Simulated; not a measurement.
**Be2C, response to strain**

Base system: Be2C (space group Fm-3m, No. 225; a = 4.311 Å). Axes: x, y, z lie along the cube axes.

Strains are applied to the cell and any free atomic positions relax; under biaxial strain the out-of-plane vector relaxes too.

Level of theory: plane-wave PAW DFT at the PBEsol level (unnamed code 420 eV), without spin-orbit coupling.

Candidates:
(a) biaxial strain +3.00 %, plane normal [001], relaxed out of plane
(b) biaxial strain −1.50 %, plane normal [001], relaxed out of plane
(c) biaxial strain +1.00 %, plane normal [001], relaxed out of plane
(d) biaxial strain −3.00 %, plane normal [001], relaxed out of plane
(e) biaxial strain +1.50 %, plane normal [001], relaxed out of plane

Before the change:

* **Smallest direct gap**: 4.12 eV

Task: Order them by smallest direct gap, lowest first.

Result: (a) biaxial strain +3.00 %, plane normal [001], relaxed out of plane (3.56 eV), (e) biaxial strain +1.50 %, plane normal [001], relaxed out of plane (3.83 eV), (c) biaxial strain +1.00 %, plane normal [001], relaxed out of plane (3.92 eV), (d) biaxial strain −3.00 %, plane normal [001], relaxed out of plane (3.97 eV), (b) biaxial strain −1.50 %, plane normal [001], relaxed out of plane (4.04 eV)

No phonon test of stability was made.
